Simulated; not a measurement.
Cost and result by functional for the adsorption energy of OH on the 1x1 (10-10) surface of wurtzite ZnO (cut with top plane O + Zn), one in a 2x1 cell, started at the site 'bridge Zn-Zn (span 3.3 Å)', in the program (plane waves, PAW). Single points on the PBE structure, on one kind of machine; costs are rough ratios of the slab run's core time (references not counted) to the cheapest single point. r2SCAN's cost holds its higher cutoff (500 against 420 eV). Differences are taken against r2SCAN for comparison alone: no measured value is at hand, so the table doesn't rank accuracy. The points keep PBE's geometry, so the relaxation of a polaron and the settling of charge on one site are left out.

Slab: 34 atoms, 9.4 Å thick at the start under the adsorbate (thin: gaps and levels are the slab's own); k 3x4x1, smearing 0.01 eV, dipole-corrected; 16 atoms held, the rest relaxed; no symmetry held; spin-polarised, ending with about 0.7 μB a cell, a value that depends on the mesh; orders that need a larger cell were not tried, no spin-orbit, no U, no dispersion correction. The slab shows no gap on its mesh. At the end it is bonded to 2 Zn. In PBE it is, or lies within 0.03 eV of, the lowest of the starts that converged. These notes are the PBE run's. r2SCAN: The program's check for a lower electronic state was not made. Adsorption energies are against H2O(g) − ½ H2(g). A negative adsorption energy means that the adsorbate is more stable on the surface than in its reference.

```csv
functional,relative cost,adsorption energy (eV),less r2SCAN (eV)
RPBE,1,1.45,0.10
r2SCAN,2,1.35,0.00
PBE (the relaxed run's value),–,1.38,0.03
```

The values span 0.10 eV, while the single points' costs differ by a factor of roughly 2. Differences are of unrounded values.

The program is a first-principles code.
